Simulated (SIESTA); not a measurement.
Worked example: self-consistent single point of MnAs (P3m1, 4 atoms in the cell) in SIESTA.

Method: GGA PBE, numerical atomic orbitals DZP, PseudoDojo PBE standard norm-conserving potentials (rewritten from UPF to PSML) run with SIESTA 5.4.2.

```yaml
crystal:
  lattice:
    - [1.86558, -3.23128, 0.00000]
    - [1.86558, 3.23128, 0.00000]
    - [0.00000, 0.00000, 5.71710]
  atoms:
    - { symbol: Mn, position: [0.00000, 0.00000, 0.50875], spin: 3.5 }
    - { symbol: Mn, position: [0.00000, 0.00000, 0.00000], spin: 3.5 }
    - { symbol: As, position: [0.33333, 0.66667, 0.25000] }
    - { symbol: As, position: [0.66667, 0.33333, 0.75000] }
```
(The spins are starting values, not results.)

Reference input (self-consistent single point, DFT, GGA PBE, numerical atomic orbitals DZP, PseudoDojo PBE standard norm-conserving potentials (rewritten from UPF to PSML)): XC.functional = GGA; XC.authors = PBE; potentials = PseudoDojo PBE standard; PAO.BasisSize = DZP; PAO.EnergyShift = 0.005 Ry; MeshCutoff = 300 Ry; kgrid.MonkhorstPack = 5 5 3; OccupationFunction = FD; ElectronicTemperature = 100 meV; Spin = polarized; DM.InitSpin = [1 +3.50, 2 +3.50, 3 +0.00, 4 +0.00]; MaxSCFIterations = 150. This run's input differs from it in these lines:

```diff
@@ -48,3 +48,6 @@
 SCF.Mixer.History            8
-SCF.DM.Tolerance             1.0E-04
+SCF.DM.Converge              false
+SCF.H.Converge               false
+SCF.FreeE.Converge           true
+SCF.FreeE.Tolerance          1.0E-12 eV
 Diag.ParallelOverK           true
```

Log, with long lists cut:

```
        iscf     Eharris(eV)        E_KS(eV)     FreeEng(eV)     dDmax    Ef(eV) dHmax(eV)
   scf:    1   -11664.775955   -11688.908996   -11688.988750  0.846960 -2.817292 14.386984
     spin moment: {S} , |S| = {        0.0        0.0    6.71288 }     6.71288
   scf:    2   -11701.574123   -11696.288384   -11696.365780  0.101206 -3.507950  7.222690
     spin moment: {S} , |S| = {        0.0        0.0    6.77435 }     6.77435
   scf:    3   -11698.653061   -11698.507172   -11698.594492  0.094264 -4.120400  1.530257
     spin moment: {S} , |S| = {        0.0        0.0    6.60866 }     6.60866
   [... lines left out ...]
     spin moment: {S} , |S| = {        0.0        0.0    6.83886 }     6.83886
   scf:  148   -11698.600545   -11698.600545   -11698.674616  0.000000 -4.130143  0.000000
     spin moment: {S} , |S| = {        0.0        0.0    6.83886 }     6.83886
   scf:  149   -11698.600545   -11698.600545   -11698.674616  0.000000 -4.130143  0.000000
     spin moment: {S} , |S| = {        0.0        0.0    6.83886 }     6.83886
   scf:  150   -11698.600545   -11698.600545   -11698.674616  0.000000 -4.130143  0.000000
     spin moment: {S} , |S| = {        0.0        0.0    6.83886 }     6.83886
SCF_NOT_CONV: SCF did not converge in maximum number of steps (required).
SCF_NOT_CONV: SCF did not converge in maximum number of steps (required).
Geom step, scf iteration, dDmax, dHmax:    0   150      0.000000     0.000000
Geom step, scf iteration, dDmax, dHmax:    0   150      0.000000     0.000000

ABNORMAL_TERMINATION
ABNORMAL_TERMINATION
Stopping Program from Node:    0
Stopping Program from Node:    0
```

The run stopped at its limit of 150 iterations without meeting its criterion, though energy, density matrix and moment had settled to every printed digit. A free-energy tolerance of 1.0E-12 eV lies below double-precision rounding for a total energy of this size, so the stop reflects the threshold and not an unstable self-consistency cycle. 

The starting cell has typed, rounded lattice constants, without a prior relaxation at this level. Its lattice was rescaled by up to half a per cent. One atom was moved a little off its site on purpose. Values carry the incompleteness of an atom-centred basis.

Cost on one core of a shared machine: roughly 6 min.
